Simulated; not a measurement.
**SnTe in the rock salt structure (space group Fm-3m, No. 225)**

Space group Fm-3m (No. 225); a = b = c = 6.2891 Å, α = β = γ = 90.00°

| atom | site | symmetry | x | y | z |
|---|---|---|---|---|---|
| Sn | 4a | m-3m | 0.0000 | 0.0000 | 0.0000 |
| Te | 4b | m-3m | 0.5000 | 0.5000 | 0.5000 |
(The calculation used a cell of 2 atoms; values per cell refer to that cell.)

Calculations: Kohn–Sham DFT with the PBEsol functional, run with PAW and 420 eV plane waves, spin-orbit coupling left out. Γ-centred 13×13×13 mesh, Fermi–Dirac width 0.05 eV.

- Volume per atom: 31.09 Å³
- Density: 6.58 g/cm³
- Separation of the band edges at the sampled path points: 0.16 eV (an upper bound, not the gap: the highest filled band still rises away from L in some directions, so the gap without spin-orbit coupling is smaller and may be zero)
- Total energy: -6425.925 eV/atom (σ→0; compares only within this code and set-up)

Spin-orbit coupling, missing from the scalar runs, can matter with Te. Whether these cells are dynamically stable was not tested. SnTe is a narrow-gap semiconductor, so a small gap is no error in itself; a zero gap can come from the missing spin-orbit coupling as well as from the functional.
